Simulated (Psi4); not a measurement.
Psi4 1.11, HF/def2-svp: Al(Me)3(HNMe2) (CNC.[CH3][Al]([CH3])[CH3]), 23 atoms. The geometry is a generated start, not checked to be a minimum at this level.

| Property | Value |
|---|---|
| task | energy |
| method | scf |
| basis | def2-svp |
| memory | 3 GB |
| maxiter | 100 |
| keys of the molecule block | symmetry c1 |
| scf_type | df (default) |
| e_convergence | 1e-06 (default) |
| d_convergence | 1e-06 (default) |
| basis functions | 182 |

```xyz
23

Al     0.8125     0.5185    -0.1152
C      0.6465     1.9931     1.2370
H      1.5345     2.6329     1.1636
H      0.6203     1.6532     2.2803
H     -0.2057     2.6673     1.1117
C      2.3015    -0.7863     0.2423
H      3.1182    -0.2478     0.7358
H      2.7415    -1.1941    -0.6720
H      2.0973    -1.6475     0.8874
C      0.2946     0.8969    -2.0155
H      0.9291     1.6945    -2.4200
H     -0.7340     1.2472    -2.1582
H      0.4283     0.0465    -2.6938
C     -0.9642    -1.8432    -0.4083
N     -0.8281    -0.7062     0.4877
C     -2.0921    -0.0169     0.6923
H     -1.6320    -2.6117    -0.0071
H     -1.3583    -1.4940    -1.3587
H      0.0200    -2.2701    -0.5847
H     -0.4970    -1.0470     1.3883
H     -2.8729    -0.6884     1.0663
H     -2.4153     0.4069    -0.2569
H     -1.9448     0.7963     1.3977
```

With the defaults (damping_percentage = 0, diis_start = 1, scf_initial_accelerator = adiis, diis_max_vecs = 10, level_shift = 0, level_shift_cutoff = 0.01, guess = auto, which took SAD) it converges in 7 SCF iterations. One run each on 2 threads, with these changes:
- guess = sap
- damping_percentage = 60
- diis_start = 4
- scf_initial_accelerator = none
- diis_max_vecs = 6
- guess = sadno
- guess = gwh
- level_shift = 0.1, level_shift_cutoff = 0.001
- damping_percentage = 20

Which of these changes keep the SCF from converging, or lead it to another solution?

No convergence: damping_percentage = 60 (the run ends without SCF convergence in 100 iterations). The rest reach the solution of the defaults.

| setting | SCF iterations | end |
|---|---|---|
| the defaults | 7 | same solution |
| scf_initial_accelerator = none | 7 | same solution |
| diis_max_vecs = 6 | 7 | same solution |
| level_shift = 0.1, level_shift_cutoff = 0.001 | 7 | same solution |
| guess = sadno | 8 | same solution |
| diis_start = 4 | 9 | same solution |
| guess = sap | 9 | same solution |
| guess = gwh | 10 | same solution |
| damping_percentage = 20 | 15 | same solution |
| damping_percentage = 60 | 100 | no convergence |
